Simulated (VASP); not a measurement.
Ta: stress against strain

Ta (bcc, Im-3m, 18.288 Å³/atom and stress up to 0.03 GPa in the relaxed cell, cube axes along x, y and z) under an equal strain ε along x and y, with z held. PBE in VASP (plane waves, PAW), 480 eV, 18×18×18 Γ-centred mesh, Methfessel-Paxton smearing 0.10 eV. Stress is positive for a compressed cell.

Here s stands for strain and y for stress xx.

```csv
strain (%),stress xx (GPa)
-1.50,6.70
-1.00,4.34
-0.50,2.13
0.00,-0.03
0.50,-2.15
1.00,-4.16
1.50,-6.03
3.00,?
```

Taking a straight line for y over the 7 complete rows: Means: s 0, y 0.114. About the means, the sum of products is -29.735 and the sum of squares of s is 7.0000; the slope is their ratio. Least squares gives y = 0.114 - 4.2479·s. Residuals (row less fit): 0.214, -0.022, -0.108, -0.144, -0.140, -0.026, 0.228; standard error 0.174 (degrees of freedom: 5). The slope gives the elastic constants C11 + C12 = about 420 GPa.

### Question
Estimate the missing y (s = 3.00); what did the run itself give?

### Answer
y = 0.114 - 4.2479 × 3.0 = -12.630 GPa. The calculation gives -11.06 GPa, 1.570 GPa above the prediction (8.8 % of the range of y in the table). The row lies outside the fitted rows, so this is an extrapolation. From the scatter of the fitted rows alone, a prediction at this place has a standard error of 0.271 GPa, so the miss is 5.8 times that.

A polynomial of degree 2 through the 12 other runs of the series gives -10.94 there, so most of the miss is curvature that the fit leaves out. In a metal these values are sensitive to mesh and smearing; energies are taken to zero smearing, stresses follow the free energy. Rows are the converged runs of the series near zero and its far end; series whose fitted rows scatter by over a few per cent of the range, as at a crossing or softening among them, aren't shown in this form, nor equations of state whose B0' disagrees with the runs' pressures. Most that stay on the fit to the last digits aren't either.
